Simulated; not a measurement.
Consider TiC in the rock salt structure (space group Fm-3m, No. 225; a = 4.3331 Å; relaxed with 0.1 eV smearing). Axes: x, y, z lie along the cube axes.

The values are results of an electronic-structure code, PBE, PAW, cutoff 420 eV, no SOC, not measurements.

Perturbation: compressive biaxial strain of 2.50 % in the plane normal to [001], as in epitaxy on a mismatched substrate; the out-of-plane cell vector and the atoms relax.

### Question
Predict the new in-plane stress.

### Answer
The mean in-plane stress (compression positive) amounts to +16.6 GPa.

### Question
Estimate the effect on the energy relative to the base.

### Answer
The energy rises by 25 meV/atom.

### Question
How does this affect the ratio −ε⊥/ε∥?

### Answer
The ratio −ε⊥/ε∥ amounts to 0.50.

Stability against distortions was not tested. All final runs are without spin polarisation.
